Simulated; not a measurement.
Bulk modulus B0 of tetragonal perovskite PbTiO3 at several levels of theory

No measured value is used here.

```tsv
level (code)	value (GPa)	cell (Å³/atom)
LDA	88.8	12.05
BLYP	46.5	15.03
PBE+SOC	44.1	14.14
PBE-D4	38.6	13.34
PBEsol-D3(BJ)	105	12.07
rVV10	…	13.64
r²SCAN	…	13.24
```

Question: Fill in the missing entries.

Answer: 
- rVV10, value (GPa): 37.5
- r²SCAN, value (GPa): 41.7

Density-functional levels without +SOC have no spin–orbit coupling. BLYP, PBE+SOC: the cell is over a tenth larger than the published one: these levels overstretch the polar c axis (5.04 and 4.80 Å, against 4.06 Å under LDA), the supertetragonality known of many gradient-corrected functionals. Each level is taken at its own relaxed cell, and the cell's shape and the atoms were relaxed at each volume of the fit, so the moduli include the softening from changes of c/a and depend strongly on volume. Cutoffs differ between the levels. The program's density-functional and Hartree–Fock values are scalar-relativistic unless marked +SOC, with PAW data made under PBE.
